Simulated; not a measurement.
Take GaAs in the zinc blende structure (space group F-43m, No. 216; a = 5.659 Å) as the base.

It is then changed as follows: Al takes the place of Ga on all its sites, then cell and atoms are relaxed.

Levels (PAW): PBEsol (420 eV, no spin-orbit coupling); r2SCAN (500 eV, no spin-orbit coupling); HSE06 (420 eV, spin-orbit coupling left out).

One geometry, relaxed with PBEsol, under each level:

Notes on the quantities. hole mass: degenerate bands, along [100].

| level | band gap | lowest conduction level above the VBM at special points | electron mass | hole mass | pressure |
|---|---|---|---|---|---|
| PBEsol | 1.34 eV | X 1.34 eV; Γ 1.91 eV; L 2.05 eV; U 2.16 eV | 0.87 mₑ along k, 0.24 mₑ across (at X) | 0.11, 0.48, 0.48 mₑ (at Γ) | 0.01 GPa |
| r2SCAN | 1.81 eV | X 1.81 eV; Γ 2.65 eV; L 2.63 eV; U 2.64 eV | 0.82 mₑ along k, 0.24 mₑ across (at X) | 0.14, 0.48, 0.48 mₑ (at Γ) | 0.14 GPa |
| HSE06 | 2.09 eV | X 2.09 eV; Γ 2.89 eV; L 2.90 eV | – | – | – |

Single points use the geometry relaxed with PBEsol. Their cutoffs differ, which shifts pressures a little. The hybrid gap comes from the SCF mesh plus the semilocal run's edge points and a few special points and is an upper bound. Masses are band curvatures over ±0.01 Å⁻¹ around the edge. Along k means along the line from Γ to the band edge. Whether these cells are dynamically stable was not tested.
